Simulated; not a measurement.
# How far PBE and PBEsol part for VPbO3, isotropic strain +3.80 %

Start from VPbO3 (space group P4mm, No. 99; a = 3.798 Å, c = 5.027 Å; ferromagnetic).

(Cell as relaxed with PBE.)

Levels (PAW, earlier PAW set): PBE (420 eV, no spin-orbit coupling); PBEsol (420 eV, scalar-relativistic without spin-orbit coupling).

Each level relaxes its own structure.

```
base                      PBE    PBEsol
-------------------  --------  --------
volume per atom      14.51 Å³  13.32 Å³
lattice parameter a   3.798 Å   3.752 Å
band gap                 zero      zero
largest site moment   0.68 μB   0.67 μB
```

It is then changed as follows: the cell is scaled by 1.0380 in all directions, atoms relaxed at fixed cell.

```tsv
quantity	PBE	PBEsol
band gap	0.33 eV	zero
energy relative to the base (free energy F)	+30 meV/atom	+36 meV/atom
largest internal atomic displacement	0.152 Å	0.152 Å
magnetic state	ferromagnetic	ferromagnetic
pressure (mean of the normal stresses, compression positive)	-5.0 GPa	-6.5 GPa
```

They disagree on the band gap; PBE's energy relative to the base lies 5.7 meV/atom below PBEsol's; PBE's pressure lies 1.5 GPa above PBEsol's; the two agree on the largest internal atomic displacement and magnetic state. Neither level is exact; PBEsol is the comparison here, not a measurement.

The magnetic state is the one reached from the starting moments; the real material's order can differ, and small cells can't hold many antiferromagnetic ones. With Pb present, leaving out spin-orbit coupling can change the band edges. Stability against distortions was not tested. No Hubbard U is applied, and correlation can decide whether such a compound is a metal.
